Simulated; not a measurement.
## Response to strain in TiPt3

The parent structure is TiPt3 in the Cu3Au type structure (space group Pm-3m, No. 221; relaxed with 0.1 eV smearing).

```yaml
crystal:
  lattice:
    - [3.94819, 0.00000, 0.00000]
    - [0.00000, 3.94819, 0.00000]
    - [0.00000, 0.00000, 3.94819]
  atoms:
    - { symbol: Ti, position: [0.00000, 0.00000, 0.00000] }
    - { symbol: Pt, position: [0.00000, 0.50000, 0.50000] }
    - { symbol: Pt, position: [0.50000, 0.00000, 0.50000] }
    - { symbol: Pt, position: [0.50000, 0.50000, 0.00000] }
```

Cartesian axes are those of the cell as printed.

Strains are applied to the cell and any free atomic positions relax; under biaxial strain the out-of-plane vector relaxes too.

Method: PBE, no spin-orbit coupling.

Notes on the quantities. energy relative to the base: free energy F; in-plane stress: mean in-plane stress (compression positive).

```csv
change,energy relative to the base,out-of-plane strain,in-plane stress
base,0 meV/atom,–,–
"biaxial strain +0.50 %, plane normal [111], relaxed out of plane",+1.1 meV/atom,-0.35 %,-2.2 GPa
"biaxial strain +1.00 %, plane normal [111], relaxed out of plane",+4.2 meV/atom,-0.70 %,-4.3 GPa
"biaxial strain +1.50 %, plane normal [111], relaxed out of plane",+9.3 meV/atom,-1.05 %,-6.2 GPa
"biaxial strain +2.00 %, plane normal [111], relaxed out of plane",+16 meV/atom,-1.39 %,-8.0 GPa
"biaxial strain +2.50 %, plane normal [111], relaxed out of plane",+25 meV/atom,-1.74 %,-9.6 GPa
```

No phonon test of stability was made. All final runs are without spin polarisation.
